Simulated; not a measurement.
A structure of a diamond-structure Si/Ge (001) superlattice (12 atomic layers of each), strained in plane to Si, off equilibrium:

```yaml
crystal:
  lattice:
    - [3.86904, 0.00000, 0.00000]
    - [0.00000, 3.86904, 0.00000]
    - [0.00000, 0.00000, 34.28238]
  atoms:
    - { symbol: Si, position: [0.00000, 0.00000, 0.00000] }
    - { symbol: Si, position: [0.50000, 0.00000, 0.03987] }
    - { symbol: Si, position: [0.50000, 0.50000, 0.07974] }
    - { symbol: Si, position: [0.00000, 0.50000, 0.11961] }
    - { symbol: Si, position: [0.00000, 0.00000, 0.15948] }
    - { symbol: Si, position: [0.50000, 0.00000, 0.19935] }
    - { symbol: Si, position: [0.50000, 0.50000, 0.23922] }
    - { symbol: Si, position: [0.00000, 0.50000, 0.27909] }
    - { symbol: Si, position: [0.00000, 0.00000, 0.31896] }
    - { symbol: Si, position: [0.50000, 0.00000, 0.35883] }
    - { symbol: Si, position: [0.50000, 0.50000, 0.39870] }
    - { symbol: Si, position: [0.00000, 0.50000, 0.43857] }
    - { symbol: Ge, position: [0.00000, 0.00000, 0.48024] }
    - { symbol: Ge, position: [0.50000, 0.00000, 0.52370] }
    - { symbol: Ge, position: [0.50000, 0.50000, 0.56716] }
    - { symbol: Ge, position: [0.00000, 0.50000, 0.61063] }
    - { symbol: Ge, position: [0.00000, 0.00000, 0.65409] }
    - { symbol: Ge, position: [0.50000, 0.00000, 0.69755] }
    - { symbol: Ge, position: [0.50000, 0.50000, 0.74102] }
    - { symbol: Ge, position: [0.00000, 0.50000, 0.78448] }
    - { symbol: Ge, position: [0.00000, 0.00000, 0.82794] }
    - { symbol: Ge, position: [0.50000, 0.00000, 0.87141] }
    - { symbol: Ge, position: [0.50000, 0.50000, 0.91487] }
    - { symbol: Ge, position: [0.00000, 0.50000, 0.95833] }
```

These are PBE (plane waves to 420 eV, PAW) values and carry that method's errors. Scalar-relativistic, without spin–orbit coupling. Its k-point mesh 8×8×1, Fermi–Dirac width 0.01 eV.

Task: What forces act on the atoms (eV/Å, in the order given), and what is the pressure?

Result: 
| atom | Fx | Fy | Fz |
|---|---|---|---|
| Si1 | 0.000 | 0.000 | -0.010 |
| Si2 | 0.000 | 0.000 | -0.051 |
| Si3 | 0.000 | 0.000 | 0.005 |
| Si4 | 0.000 | 0.000 | 0.001 |
| Si5 | 0.000 | 0.000 | 0.000 |
| Si6 | 0.000 | 0.000 | 0.000 |
| Si7 | 0.000 | 0.000 | 0.000 |
| Si8 | 0.000 | 0.000 | 0.000 |
| Si9 | 0.000 | 0.000 | -0.001 |
| Si10 | 0.000 | 0.000 | -0.005 |
| Si11 | 0.000 | 0.000 | 0.051 |
| Si12 | 0.000 | 0.000 | 0.010 |
| Ge13 | 0.000 | 0.000 | -0.055 |
| Ge14 | 0.000 | 0.000 | 0.030 |
| Ge15 | 0.000 | 0.000 | -0.012 |
| Ge16 | 0.000 | 0.000 | -0.004 |
| Ge17 | 0.000 | 0.000 | -0.001 |
| Ge18 | 0.000 | 0.000 | 0.000 |
| Ge19 | 0.000 | 0.000 | 0.000 |
| Ge20 | 0.000 | 0.000 | 0.001 |
| Ge21 | 0.000 | 0.000 | 0.004 |
| Ge22 | 0.000 | 0.000 | 0.012 |
| Ge23 | 0.000 | 0.000 | -0.030 |
| Ge24 | 0.000 | 0.000 | 0.055 |

Pressure: 2.39 GPa.
